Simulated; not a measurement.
**Migration barriers: Li vacancy in LiTaO3 (R3c), charge state -1**

Defect: Li vacancy in LiTaO3 (R3c), charge state -1. Computed with PBE, PAW (plane waves to 420 eV).

Settings: 120 host sites, the relaxed PBE lattice, the Γ point alone, smearing 0.01 eV, spin-restricted, no image-charge correction. Static, classical nuclei. Spin-orbit coupling is left out. The charge state is imposed; whether it is stable for some Fermi level was not computed. Forms of the defect that were not tried may lie lower.

Barriers: single points on a 2×2×2 k-point mesh shifted by half a step along c at the bands' geometries.

```json
[
 {"Route": "a nearby Li atom hops onto the vacant site", "Start site over the lowest site run (eV)": "0.00", "Hop (Å)": "3.81", "Forward barrier (eV)": "1.12", "Backward barrier (eV)": "1.12", "Neighbours at the start": "2 O at 2.08, O at 2.09, O at 2.22, O at 2.29, O at 2.30 Å", "Neighbours at the saddle": "O at 1.75, O at 1.80, O at 2.14, O at 2.23 Å", "Saddle order": "inconclusive", "Forward, on the band's own sampling (eV)": "1.14"}
]
```

Paths come from nudged elastic bands with a climbing image.
